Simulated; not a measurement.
Take LiBr in the rock salt structure (space group Fm-3m, No. 225; a = 5.511 Å) as the base. Axes: x, y, z lie along the cube axes.

Level of theory: PBE, spin-orbit coupling left out.

Now apply this change: the cell is compressed by 2.85 % along x with no lateral relaxation, atoms relaxed at fixed cell.

Task: Predict the stress tensor and what it implies for the stiffness.

Result: Stress of the strained cell less that of the base (GPa, compression positive):
```
   1.44    0.00    0.00
   0.00    0.54    0.00
   0.00    0.00    0.54
```

Then −Δσ_ii/ε with ε = -0.0285 gives secant stiffness values (nonlinear terms included at this strain): C11 ≈ 51 GPa, C12 ≈ 19 GPa and C13 ≈ 19 GPa.

No phonon test of stability was made.
